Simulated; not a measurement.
Results of r²SCAN+rVV10 (plane waves, PAW) for ZrO2 (Pbca, No. 61, 24 atoms in the cell; start mp-1190186; a measured phase of this formula has another space group).

Numerical settings: plane-wave cutoff 560 eV, 8×4×6 k mesh (along the axes of the cell as run), Fermi–Dirac smearing 0.01 eV, scalar-relativistic PAW data made under PBE.

Cell (relaxed at this level):

```yaml
crystal:
  lattice:
    - [5.08418, 0.00000, 0.00000]
    - [0.00000, 10.06488, 0.00000]
    - [0.00000, 0.00000, 5.26174]
  atoms:
    - { symbol: Zr, position: [0.75351, 0.38457, 0.96595] }
    - { symbol: Zr, position: [0.24649, 0.61543, 0.03405] }
    - { symbol: Zr, position: [0.74649, 0.61543, 0.46595] }
    - { symbol: Zr, position: [0.25351, 0.38457, 0.53405] }
    - { symbol: Zr, position: [0.25351, 0.11543, 0.03405] }
    - { symbol: Zr, position: [0.74649, 0.88457, 0.96595] }
    - { symbol: Zr, position: [0.24649, 0.88457, 0.53405] }
    - { symbol: Zr, position: [0.75351, 0.11543, 0.46595] }
    - { symbol: O, position: [0.63044, 0.29045, 0.62431] }
    - { symbol: O, position: [0.36956, 0.70955, 0.37569] }
    - { symbol: O, position: [0.86956, 0.70955, 0.12431] }
    - { symbol: O, position: [0.13044, 0.29045, 0.87569] }
    - { symbol: O, position: [0.13044, 0.20955, 0.37569] }
    - { symbol: O, position: [0.86956, 0.79045, 0.62431] }
    - { symbol: O, position: [0.36956, 0.79045, 0.87569] }
    - { symbol: O, position: [0.63044, 0.20955, 0.12431] }
    - { symbol: O, position: [0.99771, 0.47730, 0.26130] }
    - { symbol: O, position: [0.00229, 0.52270, 0.73870] }
    - { symbol: O, position: [0.50229, 0.52270, 0.76130] }
    - { symbol: O, position: [0.49771, 0.47730, 0.23870] }
    - { symbol: O, position: [0.49771, 0.02270, 0.73870] }
    - { symbol: O, position: [0.50229, 0.97730, 0.26130] }
    - { symbol: O, position: [0.00229, 0.97730, 0.23870] }
    - { symbol: O, position: [0.99771, 0.02270, 0.76130] }
```

Question: Give the computed band gap.

Answer: 
- band gap = 4.30 eV (on the SCF k mesh)

Note: the relaxation could not lower the start's symmetry, so the cell can be a saddle point above a distorted one.

Spin–orbit coupling is not included.

The computed numbers hold no vibrational or temperature effects.

A start named mp-… is a Materials Project structure, which need not be a measured phase.
